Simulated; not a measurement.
Take MgSe in the rock salt structure (space group Fm-3m, No. 225; a = 5.508 Å) as the base. Axes: x, y, z lie along the cube axes.

Computed with PBE, PAW, 420 eV (no SOC).

For the base:

| Item | Result |
|---|---|
| Band gap | 1.77 eV |
| Pressure | 0.01 GPa |

It is then changed as follows: biaxial strain −0.83 %, plane normal [111], relaxed out of plane (Cartesian); in-plane vectors clamped, the third vector and the atoms free.

Task: What does the calculation give for the band gap after the change?

Result: The band gap falls by 0.02 eV to 1.75 eV.

Task: Predict the new energy relative to the base.

Result: The energy rises by 1.2 meV/atom.

Task: What happens to the ratio −ε⊥/ε∥?

Result: The ratio −ε⊥/ε∥ amounts to 0.56.

Task: What does the calculation give for the pressure after the change?

Result: The pressure (mean of the normal stresses, compression positive) grows by 0.748 GPa, from 0.01 GPa to 0.75 GPa.

Whether these cells are dynamically stable was not tested.
